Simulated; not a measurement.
```xyz
23
Lattice="3.0971 0.0001 -0.0228 0.0000 3.0971 0.0230 0.2999 -0.2961 29.4305" Properties=species:S:1:pos:R:3 pbc="T T T"
C      2.9769     1.4362     3.1168
C      1.4112    -0.0968     0.9294
C      3.0097     1.4042     7.4956
C      1.4451    -0.1282     5.3063
C      3.0407     1.3702    11.8725
C      1.4768    -0.1611     9.6851
Si     2.9855    -0.1203     4.2002
Si     1.4201     1.4439     2.0331
Si     3.0175    -0.1525     8.5789
Si     1.4532     1.4123     6.4124
Si     1.4844     1.3791    10.7918
W      3.0915     1.2375    19.1114
Si     1.5526     2.7759    20.4696
Si     3.0484    -0.1854    12.9681
W      1.5139     2.8237    15.1249
Si     3.0714     1.2670    16.3601
Si     1.5326     2.7986    17.7471
W      3.1597     1.1778    27.1309
Si     0.1556     2.7120    29.2873
Si     3.1117     1.2168    21.7865
W      1.5732     2.7555    23.1446
Si     3.1345     1.1967    24.5089
Si     1.6031     2.7353    25.8957
```

The first 11 atoms are the substrate (SiC-3C), the rest the film (WSi2).

Calculation: PBE (plane waves to 420 eV, PAW). No spin–orbit coupling; the runs are not spin-polarised. Its k-point mesh 10×10×1, Fermi–Dirac width 0.05 eV.

Task: Describe the bonding at the interfaces and give the barriers.

Result: A periodic stack without vacuum, tetragonal WSi2 (0 0 1) on 3C silicon carbide (0 0 1) (film strained to the substrate, faces as cut): substrate slab C6Si5, film W4Si8, surface cells [[1, 0], [1, 1]] and [[0, 1], [-1, 0]], film strained by -4.1 and -4.1 %, faces C/C and Si/Si as cut (like faces can put a slab off its formula).
The interface area is 9.6 Å². The period is 29.43 Å and the gaps between the outermost planes at the two interfaces is 1.11 and 1.11 Å. The C–Si contacts across the interfaces within 1.22 times the sum of covalent radii is 4, mean 1.90 Å, the hole barrier (PBE) is 0.35 eV and the electron barrier (PBE) is 1.02 eV.
